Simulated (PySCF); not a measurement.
PySCF 2.14.0, WB97X/def2-svp, df: Zr(Cl)(OH)2(Cp) ([OH][Zr+]([OH])[Cl].c1cc[cH-]c1), 16 atoms. The geometry is a generated start, not checked to be a minimum at this level.

```json
{
 "task": "energy",
 "method": "wb97x",
 "basis": "def2-svp",
 "two_electron_scheme": "density fitting",
 "mol.max_memory": "3000 MB",
 "mf.max_cycle": "100",
 "mf.init_guess": "minao (default)",
 "mf.DIIS": "CDIIS (default)",
 "mf.diis_space": "8 (default)",
 "mf.conv_tol": "1e-09 (default)",
 "mf.grids.level": "3 (default)",
 "effective_core_potentials": "those of the basis set, past Kr",
 "basis_functions": "182",
 "grid_points": "208680"
}
```

```xyz
16

Zr     0.4786     0.4616     0.7081
Cl     2.7382     0.8826     0.4182
O      0.6027    -0.3582     2.3876
H      1.1363     0.0093     3.1016
O      0.0021     2.2375     1.0678
H      0.6459     2.8493     1.4488
C      0.0983    -1.5788    -0.6293
C      0.4621    -0.5657    -1.5499
C     -0.5472     0.4271    -1.5341
C     -1.5383     0.0286    -0.6015
C     -1.1397    -1.2144    -0.0441
H      0.6064    -2.5290    -0.4980
H      1.3003    -0.6070    -2.2389
H     -0.6171     1.2728    -2.2109
H     -2.4925     0.5183    -0.4420
H     -1.7361    -1.8339     0.6166
```

Charge 0 and multiplicity 1 are set for this test and not shown to be the ground state.

One run each on 2 threads, 1 BLAS thread. Values of level_shift (Hartree) tried: 0 (default), 0.1, 0.3, 1.

**Question.** Which value of level_shift (Hartree) needs the fewest Fock builds, and what happens away from it?

**Answer.** Fewest Fock builds, within one of each other: 0 (default) with 15, 0.1 with 16. The count rises to 28 at 1. All converge to one solution.

```json
[
 {"level_shift (Hartree)": "0 (default)", "Fock builds": "15", "end": "same solution"},
 {"level_shift (Hartree)": "0.1", "Fock builds": "16", "end": "same solution"},
 {"level_shift (Hartree)": "0.3", "Fock builds": "18", "end": "same solution"},
 {"level_shift (Hartree)": "1", "Fock builds": "28", "end": "same solution"}
]
```
